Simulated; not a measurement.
A calculation on L1₀ (CuAu-type) CoPt returned lattice constant a 2.638 Å, lattice parameter c 3.618 Å, equilibrium volume per atom 12.59 Å³/atom, bulk modulus 272 GPa.

For reference: lattice constant a 2.694 Å (measured, temperature not stated, no zero-point or thermal correction, P4/mmm two-atom cell, a_fct/√2; as tabulated in Karoui et al. (2013), arXiv:1204.5845); lattice parameter c 3.707 Å (measured, temperature not stated, not corrected to a static lattice; as tabulated in Karoui et al. (2013), arXiv:1204.5845).

Q: Which level of theory produced these numbers?
(A) PBE-D3(BJ)
(B) RPBE
(C) PBE
(D) LDA

A: D, LDA

The others give: PBE 2.694 Å, 3.728 Å, 13.52 Å³/atom, 217 GPa; PBE-D3(BJ) 2.668 Å, 3.681 Å, 13.10 Å³/atom, 239 GPa; RPBE 2.712 Å, 3.763 Å, 13.84 Å³/atom, 199 GPa.

Unless a cell is named, each level is at its own relaxed cell (LDA 12.59, PBE 13.52, PBE-D3(BJ) 13.10, RPBE 13.84 Å³/atom).

Spin-polarised runs: PBE (parallel moments), PBE-D3(BJ) (parallel moments), RPBE (parallel moments), LDA (parallel moments).

The program's density-functional and Hartree–Fock values are scalar-relativistic unless marked +SOC, with PAW data made under PBE.
